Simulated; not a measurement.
Starting geometry of a relaxation of a model of amorphous Si24O48 on hcp Ti (0001), as a machine-learned potential (CHGNet) left it. It is a model cell: composition and starting density were chosen by hand. The two sides have already reacted: much of the oxygen sits among the Ti atoms, and the oxide left behind is short of oxygen.

```yaml
crystal:
  lattice:
    - [8.81591, 0.00000, 0.00000]
    - [0.00000, 10.17974, 0.00000]
    - [0.00000, 0.00000, 21.42347]
  atoms:
    - { symbol: Ti, position: [0.24435, 0.11882, 0.00349] }
    - { symbol: Ti, position: [0.02227, 0.33363, 0.00108] }
    - { symbol: Ti, position: [0.22248, 0.56578, 0.98932] }
    - { symbol: Ti, position: [0.11312, 0.81426, 0.91701] }
    - { symbol: Ti, position: [0.58379, 0.04557, 0.02262] }
    - { symbol: Ti, position: [0.19235, 0.37794, 0.89269] }
    - { symbol: Ti, position: [0.55646, 0.62162, 0.99946] }
    - { symbol: Ti, position: [0.34480, 0.84256, 0.01791] }
    - { symbol: Ti, position: [0.94662, 0.07503, 0.97287] }
    - { symbol: Ti, position: [0.57469, 0.34176, 0.94529] }
    - { symbol: Ti, position: [0.87383, 0.56332, 0.98509] }
    - { symbol: Ti, position: [0.83842, 0.84394, 0.00429] }
    - { symbol: Ti, position: [0.01349, 0.16521, 0.11274] }
    - { symbol: Ti, position: [0.16695, 0.41483, 0.12381] }
    - { symbol: Ti, position: [0.01364, 0.67512, 0.10690] }
    - { symbol: Ti, position: [0.17299, 0.92969, 0.12138] }
    - { symbol: Ti, position: [0.36512, 0.17096, 0.12596] }
    - { symbol: Ti, position: [0.50702, 0.41062, 0.09508] }
    - { symbol: Ti, position: [0.34292, 0.65489, 0.12523] }
    - { symbol: Ti, position: [0.50637, 0.90761, 0.13251] }
    - { symbol: Ti, position: [0.69921, 0.17563, 0.12156] }
    - { symbol: Ti, position: [0.83782, 0.42881, 0.11528] }
    - { symbol: Ti, position: [0.67920, 0.67126, 0.11794] }
    - { symbol: Ti, position: [0.82194, 0.93465, 0.13285] }
    - { symbol: Ti, position: [0.17490, 0.10073, 0.23624] }
    - { symbol: Ti, position: [0.99718, 0.33154, 0.23110] }
    - { symbol: Ti, position: [0.16330, 0.59112, 0.23103] }
    - { symbol: Ti, position: [0.01243, 0.85088, 0.24282] }
    - { symbol: Ti, position: [0.50351, 0.07953, 0.24217] }
    - { symbol: Ti, position: [0.33274, 0.34545, 0.22563] }
    - { symbol: Ti, position: [0.50099, 0.57744, 0.23159] }
    - { symbol: Ti, position: [0.33755, 0.82973, 0.23557] }
    - { symbol: Ti, position: [0.82610, 0.08973, 0.25278] }
    - { symbol: Ti, position: [0.65932, 0.33654, 0.21817] }
    - { symbol: Ti, position: [0.83999, 0.57989, 0.22978] }
    - { symbol: Ti, position: [0.68794, 0.83091, 0.24594] }
    - { symbol: Ti, position: [0.03030, 0.17136, 0.35167] }
    - { symbol: Ti, position: [0.16837, 0.43098, 0.35467] }
    - { symbol: Ti, position: [0.99032, 0.66447, 0.34097] }
    - { symbol: Ti, position: [0.21315, 0.95729, 0.34322] }
    - { symbol: Ti, position: [0.32650, 0.23130, 0.37444] }
    - { symbol: Ti, position: [0.53625, 0.41520, 0.42680] }
    - { symbol: Ti, position: [0.33754, 0.66244, 0.34447] }
    - { symbol: Ti, position: [0.51518, 0.88921, 0.35251] }
    - { symbol: Ti, position: [0.61519, 0.13492, 0.37683] }
    - { symbol: Ti, position: [0.78435, 0.36993, 0.33997] }
    - { symbol: Ti, position: [0.66657, 0.64453, 0.36131] }
    - { symbol: Ti, position: [0.86220, 0.91261, 0.36187] }
    - { symbol: Si, position: [0.67133, 0.90600, 0.48737] }
    - { symbol: Si, position: [0.58458, 0.86120, 0.93970] }
    - { symbol: Si, position: [0.15227, 0.85879, 0.45234] }
    - { symbol: Si, position: [0.08915, 0.36547, 0.61575] }
    - { symbol: Si, position: [0.69909, 0.92484, 0.72350] }
    - { symbol: Si, position: [0.31718, 0.32620, 0.51176] }
    - { symbol: Si, position: [0.00542, 0.12544, 0.53838] }
    - { symbol: Si, position: [0.63591, 0.56654, 0.53290] }
    - { symbol: Si, position: [0.61694, 0.22849, 0.70288] }
    - { symbol: Si, position: [0.38355, 0.71629, 0.91874] }
    - { symbol: Si, position: [0.84157, 0.35820, 0.79499] }
    - { symbol: Si, position: [0.17904, 0.09180, 0.45434] }
    - { symbol: Si, position: [0.44219, 0.73575, 0.55538] }
    - { symbol: Si, position: [0.10235, 0.38154, 0.76351] }
    - { symbol: Si, position: [0.21552, 0.82772, 0.66951] }
    - { symbol: Si, position: [0.79473, 0.91577, 0.87302] }
    - { symbol: Si, position: [0.69451, 0.23853, 0.48062] }
    - { symbol: Si, position: [0.88792, 0.59736, 0.57347] }
    - { symbol: Si, position: [0.39768, 0.21166, 0.81980] }
    - { symbol: Si, position: [0.29190, 0.64421, 0.78880] }
    - { symbol: Si, position: [0.93252, 0.84614, 0.66407] }
    - { symbol: Si, position: [0.76812, 0.22359, 0.88128] }
    - { symbol: Si, position: [0.64719, 0.62036, 0.76800] }
    - { symbol: Si, position: [0.55787, 0.34737, 0.56049] }
    - { symbol: O, position: [0.14408, 0.21912, 0.93882] }
    - { symbol: O, position: [0.00584, 0.79237, 0.41105] }
    - { symbol: O, position: [0.30058, 0.81006, 0.40282] }
    - { symbol: O, position: [0.67292, 0.82654, 0.41672] }
    - { symbol: O, position: [0.05808, 0.20916, 0.60249] }
    - { symbol: O, position: [0.46559, 0.58971, 0.79112] }
    - { symbol: O, position: [0.77692, 0.29155, 0.72974] }
    - { symbol: O, position: [0.56995, 0.29229, 0.63686] }
    - { symbol: O, position: [0.43853, 0.44931, 0.01152] }
    - { symbol: O, position: [0.37582, 0.01156, 0.06792] }
    - { symbol: O, position: [0.29679, 0.39769, 0.43731] }
    - { symbol: O, position: [0.83981, 0.26064, 0.95463] }
    - { symbol: O, position: [0.15189, 0.96029, 0.96819] }
    - { symbol: O, position: [0.75433, 0.50798, 0.80457] }
    - { symbol: O, position: [0.68944, 0.50255, 0.94874] }
    - { symbol: O, position: [0.48763, 0.26308, 0.75620] }
    - { symbol: O, position: [0.98820, 0.48948, 0.29244] }
    - { symbol: O, position: [0.32500, 0.50063, 0.28684] }
    - { symbol: O, position: [0.17962, 0.51368, 0.80220] }
    - { symbol: O, position: [0.21197, 0.41539, 0.56251] }
    - { symbol: O, position: [0.02969, 0.50366, 0.05733] }
    - { symbol: O, position: [0.49969, 0.86978, 0.51793] }
    - { symbol: O, position: [0.01010, 0.71657, 0.97773] }
    - { symbol: O, position: [0.14549, 0.38044, 0.68911] }
    - { symbol: O, position: [0.98621, 0.85673, 0.08323] }
    - { symbol: O, position: [0.87766, 0.70869, 0.63136] }
    - { symbol: O, position: [0.67357, 0.49711, 0.28306] }
    - { symbol: O, position: [0.82252, 0.11510, 0.34986] }
    - { symbol: O, position: [0.42260, 0.06790, 0.32916] }
    - { symbol: O, position: [0.93714, 0.45547, 0.60728] }
    - { symbol: O, position: [0.04389, 0.47897, 0.93475] }
    - { symbol: O, position: [0.49967, 0.74246, 0.07740] }
    - { symbol: O, position: [0.20939, 0.27284, 0.80565] }
    - { symbol: O, position: [0.65647, 0.56731, 0.45090] }
    - { symbol: O, position: [0.54815, 0.30955, 0.34848] }
    - { symbol: O, position: [0.72661, 0.93319, 0.80014] }
    - { symbol: O, position: [0.64539, 0.07013, 0.69712] }
    - { symbol: O, position: [0.52540, 0.73046, 0.29376] }
    - { symbol: O, position: [0.64664, 0.06714, 0.46808] }
    - { symbol: O, position: [0.17954, 0.26777, 0.29294] }
    - { symbol: O, position: [0.42138, 0.33005, 0.87892] }
    - { symbol: O, position: [0.19755, 0.26091, 0.06588] }
    - { symbol: O, position: [0.25019, 0.74898, 0.84543] }
    - { symbol: O, position: [0.87280, 0.21991, 0.50661] }
    - { symbol: O, position: [0.80626, 0.05700, 0.04720] }
    - { symbol: O, position: [0.87333, 0.07654, 0.87879] }
    - { symbol: O, position: [0.24672, 0.71003, 0.72296] }
    - { symbol: O, position: [0.30983, 0.77144, 0.60667] }
```

Level of theory: PBE, scalar-relativistic without spin-orbit coupling (plane waves to 420 eV, PAW). Sampling: a 2×2×1 Γ-centred mesh; Fermi-Dirac width 0.1 eV; no spin polarisation. The cell may change along c alone.

Neighbours within Ti-Ti 3.12 Å, Ti-Si 2.78 Å, Ti-O 2.50 Å, Si-Si 2.60 Å, Si-O 2.00 Å, O-O 1.58 Å count as bonded. Two cations that share two anions don't count as bonded, nor two that share one unless they lie closer than Ti-Ti 3.04 Å, Ti-Si 2.71 Å, Si-Si 2.38 Å.

What does the relaxation do?

The energy falls by 119 meV/atom in 63 steps, and the largest force component goes from 1.32 to 0.028 eV/Å. The calculation finished and met its thresholds. The volume changes by -8.4 %, to 1761.1 Å³ (the energy change holds a step of up to some meV/atom where a fresh plane-wave basis is taken at the new cell). Stress components of up to 1.6 GPa stay. Mean coordination at one set of cut-offs (Ti counts O alone, Si all its bonded neighbours and not just O; crystal and film together): Ti 2.46 to 2.56, Si 3.75 to 3.79, O 3.48 to 3.58.

Which 6 atoms move most, and how (Å, apart from the cell's own change and a common shift)?


```
atom     dx     dy     dz
----  -----  -----  -----
Ti5    1.34   1.16   0.20
Si69  -0.62   0.53  -1.53
Ti10  -1.05   1.14   0.24
O98    0.31   0.37  -1.47
Si71  -0.53  -0.52  -1.15
Ti1    1.02  -0.12  -0.84
```
